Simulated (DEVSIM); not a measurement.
Structure: TaN/Ta2O5/p-Si capacitor, at 300 K.

| layer (left to right) | material | thickness (nm) | Na (cm⁻³) |
|---|---|---|---|
| 1 | Ta2O5 | 8.40 | - |
| 2 | Si | 3300 | 3.1e16 |

Metal gate on the left, work function 4.4 eV. Fixed charge at the semiconductor interface 0 cm⁻² (in units of +e); no interface traps.

The device is made up for the run: typed textbook-type constants, with dimensions and the other settings drawn at random. Values at 300 K.

| parameter | Ta2O5 | Si |
|---|---|---|
| gap (eV) | 4.4 | 1.124 |
| affinity (eV) | 3.3 | 4.05 |
| permittivity | 24 | 11.7 |
| Nc (cm⁻³) | - | 2.86e19 |
| Nv (cm⁻³) | - | 3.1e19 |

DEVSIM, 1D Poisson equation in equilibrium, Boltzmann statistics, complete ionisation; no quantum confinement or tunnelling. Metal contacts follow the ideal Schottky-Mott rule: no Fermi-level pinning, no interface dipoles.

Task: Tabulate band edges, carrier densities and field at -0.1 V on the gate.

Result: Energies count from the Fermi level of the right contact; mesh points crowd at the junctions.

```csv
x (μm),Ec (eV),Ev (eV),n (cm⁻³),p (cm⁻³),field (V/cm)
0.000,1.200,-3.200,< 1e2,< 1e2,32000
0.001218,1.204,-3.196,< 1e2,< 1e2,32000
0.003472,1.211,-3.189,< 1e2,< 1e2,32000
0.006173,1.220,-3.180,< 1e2,< 1e2,32000
0.008213,1.226,-3.174,< 1e2,< 1e2,32000
0.009375,0.483,-0.641,2.2e11,5.3e8,65000
0.01205,0.500,-0.624,1.1e11,1.0e9,63000
0.02100,0.555,-0.569,1.4e10,8.6e9,59000
0.03724,0.645,-0.479,4.2e8,2.8e11,51000
0.07264,0.796,-0.328,1200000,9.7e13,34000
0.1547,0.935,-0.189,5600,2.1e16,4200
0.4287,0.945,-0.179,3700,3.1e16,≈ 0
0.9260,0.945,-0.179,3700,3.1e16,≈ 0
1.916,0.945,-0.179,3700,3.1e16,≈ 0
2.822,0.945,-0.179,3700,3.1e16,≈ 0
3.093,0.945,-0.179,3700,3.1e16,≈ 0
3.210,0.945,-0.179,3700,3.1e16,≈ 0
3.264,0.945,-0.179,3700,3.1e16,≈ 0
3.294,0.945,-0.179,3700,3.1e16,≈ 0
3.303,0.945,-0.179,3700,3.1e16,≈ 0
3.306,0.945,-0.179,3700,3.1e16,≈ 0
3.308,0.945,-0.179,3700,3.1e16,≈ 0
```
